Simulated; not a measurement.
Given:

```
CsSnI3
1.0
    6.27131     0.06271     0.00000
    0.06271     6.27131     0.00000
    0.00000     0.00000     6.27131
Cs Sn I
1 1 3
Cartesian
  0.00000   0.00000   0.00000
  3.16701   3.16701   3.13566
  3.13566   0.03136   3.13566
  0.03136   3.13566   3.13566
  3.16701   3.16701   0.00000
```

No spin polarisation.

The values are results of PBE (PAW, no spin-orbit coupling), not measurements. k-mesh 6×6×6 (Γ-centred); smearing 0.05 eV (Fermi–Dirac).

Task: What hole mass does the calculation give?

Result: 0.048 mₑ (at R).

Task: Estimate the band gap.

Result: 0.43 eV.

Task: Estimate the gap character.

Result: Direct at T.

With I present, leaving out spin-orbit coupling can change the band edges. The cells carry an imposed strain or load. Effective masses come from finite differences of ±0.01 Å⁻¹. Stability against distortions was not tested. The cell was made from CsSnI3 in the cubic perovskite structure (space group Pm-3m, No. 221) by this change: tensor shear ε_xy = +1.00 %. Many cubic perovskites are stable only at high temperature; tilts and polar distortions were not tested.
